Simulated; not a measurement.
## A constructed model of the (0001) surface of hcp Ru, a layer of Pt in place of the third plane (bottom of the slab: a bare face, its two planes held)

The numbers are results of PBE (plane waves to 420 eV, PAW), not measurements.

Slab: 6 atoms, 10.6 Å thick at the start with caps and adatoms (thin: gaps and levels are the slab's own); k 16x16x1, smearing 0.1 eV, dipole-corrected; 2 atoms held, the rest relaxed from a start with the Pt plane set closer to its neighbours than the Ru planes are to each other (part of the energy released comes from undoing this squeeze); held to the start's symmetry, so lower structures may exist; no spin, no spin-orbit, no U. Slabs with the Pt in another plane, the top one above all, may lie lower in energy.

```yaml
work_function_of_the_top_face: 4.94 eV
energy_released_by_relaxation: 0.49 eV
cost: around 70 core-seconds (rough)
```
